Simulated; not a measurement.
We consider fluorite AuAl2, described by LDA (plane waves, PAW).

Numerical settings: plane-wave cutoff 520 eV, 18×18×18 k mesh, Fermi–Dirac smearing of a width set by the program, scalar-relativistic PAW data made under PBE.

Cell (relaxed at this level):

Al2Au is taken in the cubic space group Fm-3m (No. 225), Pearson symbol cF12. Lattice parameters: a = b = c = 5.956 Å, α = β = γ = 90.00°. Al on 8c sees 4 Au at 2.579 Å and 6 Al at 2.978 Å. Au on 4a sees 8 Al at 2.579 Å (cubic). (Neighbours: up to the widest gap in distance over summed covalent radii, below 1.35, at either atom.)
(The calculation used a cell of 3 atoms; values per cell refer to that cell.)

Task: Give the computed elastic constant C12, elastic constant C44, Voigt–Reuss–Hill bulk modulus, Young modulus and elastic constant C11.

Result: 
- elastic constant C12 = 101 GPa
- elastic constant C44 = 54.4 GPa
- Voigt–Reuss–Hill bulk modulus = 121 GPa
- Young modulus = 115 GPa
- elastic constant C11 = 162 GPa

Elastic constants are with the ions relaxed.

Spin–orbit coupling is not included; it can shift volumes and moduli of such heavy elements.

Static lattice: no zero-point or thermal effects.

The program is an electronic-structure code.
